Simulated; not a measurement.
# BaF2 with two functionals, biaxial strain −2.59 %, plane normal [001], relaxed out of plane

Start from BaF$_{2}$ in the fluorite structure (space group Fm-3m, No. 225; a = 6.2464 Å). Axes: x, y, z lie along the cube axes.

(Cell as relaxed with PBE.)

Levels (PAW): PBE (420 eV, without spin-orbit coupling); PBEsol (420 eV, no spin-orbit coupling).

Each level relaxes its own structure.

```json
[
 {"base": "volume per atom", "PBE": "20.31 Å³", "PBEsol": "19.27 Å³"},
 {"base": "lattice parameter a", "PBE": "6.246 Å", "PBEsol": "6.137 Å"},
 {"base": "band gap", "PBE": "6.73 eV", "PBEsol": "6.83 eV"}
]
```

Modification: compressive biaxial strain of 2.59 % in the plane normal to [001], as in epitaxy on a mismatched substrate; the out-of-plane cell vector and the atoms relax.

```tsv
quantity	PBE	PBEsol
valley order (the lowest conduction-band minima on the path, energy above the VBM, named in the base's zone)	Γ 6.80 eV; X along [001] 7.24 eV; X along [100] 7.28 eV	Γ 6.88 eV; X along [001] 7.24 eV; X along [100] 7.29 eV
volume per atom	19.71 Å³	18.74 Å³
```

Both order the valleys alike; PBE's volume per atom lies 0.97 Å³ above PBEsol's (5.2 %). Neither level is exact; PBEsol is the comparison here, not a measurement.

No phonon test of stability was made.
